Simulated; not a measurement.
A stack in vacuum: Pb-slab (1×1, four atomic layers) on SnS2 (1×1), started at antiparallel, shifted by (2/3,1/3) (SnS2 octahedral (1T); facing atoms over hollows or bridges; layers strained to one cell); the local minimum reached from a spacing of 2.9 Å, and another start can end elsewhere.

Level of theory: PBE+D3(BJ) (plane waves to 420 eV, PAW). Spin–orbit coupling is left out; with elements this heavy it can move edges by tenths of an eV. Its k-point mesh 15×15×1, Fermi–Dirac width 0.05 eV. A dipole correction is on.

Problem. Predict its spacing, binding and band alignment.

Solution. 
- gap between facing atomic planes: 2.79 Å
- step of the vacuum level across the stack (top less bottom): -1.28 eV
- in-plane strain of Pb-slab against the same thin slab relaxed alone: +5.6 %
- interaction energy of the frozen layers: -36.4 meV/Å²
- interaction energy without the D3 term at this geometry: -8.4 meV/Å²
- work functions of the lower and upper faces: 5.26 and 3.98 eV
- electron and hole barriers of SnS2, by shifting the isolated sheet's edges rigidly with the potential inside it (only a rough guide here, as states of SnS2 and Pb mix): 0.04 and 1.41 eV
- work function of the Pb-slab alone, frozen as in the stack, at the face that looks towards SnS2: 3.84 eV
- electron barrier by the Schottky–Mott rule, from the layers frozen as in the stack: -1.48 eV
